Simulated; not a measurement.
Cell and atoms of amorphous Nb20O50:

```yaml
crystal:
  lattice:
    - [10.01402, 0.30254, 0.09435]
    - [0.30254, 10.21252, -0.03743]
    - [0.09435, -0.03743, 9.74727]
  atoms:
    - { symbol: Nb, position: [0.15557, 0.40696, 0.49248] }
    - { symbol: Nb, position: [0.73415, 0.07418, 0.88780] }
    - { symbol: Nb, position: [0.66341, 0.74053, 0.39431] }
    - { symbol: Nb, position: [0.80221, 0.41118, 0.88457] }
    - { symbol: Nb, position: [0.34148, 0.71382, 0.43945] }
    - { symbol: Nb, position: [0.39379, 0.28937, 0.19477] }
    - { symbol: Nb, position: [0.97247, 0.82883, 0.83914] }
    - { symbol: Nb, position: [0.17838, 0.99938, 0.25019] }
    - { symbol: Nb, position: [0.35694, 0.81604, 0.95485] }
    - { symbol: Nb, position: [0.95984, 0.16779, 0.67736] }
    - { symbol: Nb, position: [0.03335, 0.77059, 0.45670] }
    - { symbol: Nb, position: [0.53948, 0.60697, 0.10517] }
    - { symbol: Nb, position: [0.29511, 0.00481, 0.61757] }
    - { symbol: Nb, position: [0.86782, 0.65951, 0.07024] }
    - { symbol: Nb, position: [0.61611, 0.17126, 0.48077] }
    - { symbol: Nb, position: [0.84565, 0.02868, 0.24452] }
    - { symbol: Nb, position: [0.59640, 0.87384, 0.70125] }
    - { symbol: Nb, position: [0.55977, 0.51736, 0.65055] }
    - { symbol: Nb, position: [0.30387, 0.32792, 0.83157] }
    - { symbol: Nb, position: [0.09203, 0.44492, 0.13922] }
    - { symbol: O, position: [0.20090, 0.41137, 0.68386] }
    - { symbol: O, position: [0.38840, 0.89115, 0.76999] }
    - { symbol: O, position: [0.95361, 0.30057, 0.81062] }
    - { symbol: O, position: [0.70354, 0.26944, 0.91232] }
    - { symbol: O, position: [0.31227, 0.16697, 0.74600] }
    - { symbol: O, position: [0.26192, 0.16068, 0.21059] }
    - { symbol: O, position: [0.36924, 0.63385, 0.00608] }
    - { symbol: O, position: [0.56896, 0.04128, 0.82919] }
    - { symbol: O, position: [0.73290, 0.90424, 0.29915] }
    - { symbol: O, position: [0.15185, 0.60146, 0.46151] }
    - { symbol: O, position: [0.11420, 0.04147, 0.66065] }
    - { symbol: O, position: [0.30172, 0.32813, 0.42290] }
    - { symbol: O, position: [0.41326, 0.26548, 0.00935] }
    - { symbol: O, position: [0.02333, 0.06871, 0.16277] }
    - { symbol: O, position: [0.24490, 0.81998, 0.57473] }
    - { symbol: O, position: [0.20244, 0.79884, 0.31648] }
    - { symbol: O, position: [0.27525, 0.44480, 0.18767] }
    - { symbol: O, position: [0.90091, 0.83400, 0.05383] }
    - { symbol: O, position: [0.98469, 0.79907, 0.64442] }
    - { symbol: O, position: [0.48232, 0.70101, 0.28358] }
    - { symbol: O, position: [0.91492, 0.65044, 0.87626] }
    - { symbol: O, position: [0.71474, 0.66630, 0.19960] }
    - { symbol: O, position: [0.49150, 0.81075, 0.50084] }
    - { symbol: O, position: [0.27466, 0.92109, 0.09683] }
    - { symbol: O, position: [0.77923, 0.13437, 0.65097] }
    - { symbol: O, position: [0.04775, 0.38799, 0.31052] }
    - { symbol: O, position: [0.51040, 0.04800, 0.57641] }
    - { symbol: O, position: [0.74173, 0.47078, 0.71572] }
    - { symbol: O, position: [0.40654, 0.56088, 0.53199] }
    - { symbol: O, position: [0.93032, 0.02891, 0.84656] }
    - { symbol: O, position: [0.27091, 0.03205, 0.43154] }
    - { symbol: O, position: [0.02405, 0.27171, 0.54018] }
    - { symbol: O, position: [0.52578, 0.19374, 0.31461] }
    - { symbol: O, position: [0.88596, 0.70296, 0.39359] }
    - { symbol: O, position: [0.56499, 0.68861, 0.73258] }
    - { symbol: O, position: [0.66424, 0.58367, 0.48020] }
    - { symbol: O, position: [0.45318, 0.43658, 0.78646] }
    - { symbol: O, position: [0.52623, 0.81659, 0.01435] }
    - { symbol: O, position: [0.90944, 0.44410, 0.05030] }
    - { symbol: O, position: [0.00176, 0.94479, 0.37378] }
    - { symbol: O, position: [0.58197, 0.33077, 0.55398] }
    - { symbol: O, position: [0.68904, 0.56357, 0.97683] }
    - { symbol: O, position: [0.78823, 0.15737, 0.37074] }
    - { symbol: O, position: [0.75057, 0.87692, 0.81860] }
    - { symbol: O, position: [0.52990, 0.44473, 0.17463] }
    - { symbol: O, position: [0.16602, 0.36318, 0.96284] }
    - { symbol: O, position: [0.74559, 0.06474, 0.07935] }
    - { symbol: O, position: [0.71849, 0.84917, 0.55589] }
    - { symbol: O, position: [0.14687, 0.81158, 0.88207] }
    - { symbol: O, position: [0.04325, 0.62574, 0.14923] }
```

Methods: PBE, scalar-relativistic without spin-orbit coupling; r2SCAN, scalar-relativistic without spin-orbit coupling; HSE06, scalar-relativistic without spin-orbit coupling. Neutral PBE cell, which sets geometry, pressure and energy: sampling: a 2×2×2 Γ-centred mesh; Fermi-Dirac width 0.02 eV; no spin polarisation. Exact exchange is cut at the faces of this 10 Å cell, which leaves hybrid gaps a finite-size error.

The cell was made by melting and quenching with the CHGNet potential and then relaxed with DFT. O atoms were pushed apart under 1.9 Å during the dynamics, to hinder bonds among them. The hot cell started wider than the set density and was brought back towards it in steps. It is the lowest in DFT energy of 2 quenches. It is a model cell: composition and starting density were chosen by hand, and all elements were melted together. No dispersion term was used. Its density started from a set value of 4.55 and ended at 4.43 g/cm³. The simulated quench (nominally 420 K/ps over its main leg) is rapid and tends to freeze in more defects than a deposited or slowly cooled glass has. Values belong to this one cell and scatter from quench to quench. Volume and shape were free in the relaxation.

Problem. Give the pressure, the energy against reference phases and the spacing of the highest filled and lowest empty levels.

Solution. 
```yaml
Pressure on a 2×2×2 Γ-centred mesh: 0.01 GPa
Largest force and stress component on that mesh (the relaxation ran on the zone centre alone): 0.13 eV/Å and 0.1 GPa
Energy relative to Nb2O5 (C2/m) (lowest mix at this level among the phases computed, not always the ambient ones): 117 meV/atom
Level gap on a 2×2×2 Γ-centred mesh (PBE): 2.72 eV
Level gap at the zone centre (PBE): 2.80 eV
Level gap at the zone centre (r2SCAN): 3.17 eV
Level gap at the zone centre (HSE06): 4.19 eV
Distance between the nearest levels spread over more than a fifth of the atoms or a third of the atoms of their main element (six at least) (PBE, zone centre): 2.91 eV
```

Problem. At PBE and the zone centre, how localised are the states just below and above the Fermi level (participation number: the atoms over which a state spreads)?

Solution. The highest filled state is spread over 14.0 atoms' worth, largest on O35, with weights by element (charge in smoothed Voronoi cells) O 0.96, Nb 0.04. The lowest empty state is spread over 20.0 atoms' worth, largest on Nb2, with weights by element (charge in smoothed Voronoi cells) Nb 0.70, O 0.30.

At PBE the highest filled state lies right at the limit of a fifth of the atoms, so it is a borderline case and no clear sign of a localised defect state.

Bonds are counted up to Nb-Nb 3.12 Å, Nb-O 2.58 Å, O-O 1.58 Å. Two cations that share two anions don't count as bonded, nor two that share one unless they lie closer than Nb-Nb 3.04 Å.
